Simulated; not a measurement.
Space group Fm-3m (No. 225); a = b = c = 4.141 Å, α = β = γ = 90.00°

| atom | site | symmetry | x | y | z |
|---|---|---|---|---|---|
| N | 4a | m-3m | 0.0000 | 0.0000 | 0.0000 |
| Ti | 4b | m-3m | 0.5000 | 0.5000 | 0.5000 |
(The calculation used a cell of 2 atoms; values per cell refer to that cell.)

The pressure is 15 GPa. The structure is held there; whether it is the stable one at that pressure was not tested.

Problem. What linear thermal expansion coefficient does quasi-harmonic lattice dynamics on PBEsol density-functional theory (plane waves, PAW) give at 250 K, and what isobaric heat capacity per mole of formula units and Grüneisen parameter?

Solution. α = 4.7 × 10⁻⁶ K⁻¹; C_P = 31.6 J/(mol K); γ = 1.68. Whether this phase is the stable one at each condition was not tested.

The PAW data sets were generated under PBE and serve the other functionals too.

The program is a first-principles code.
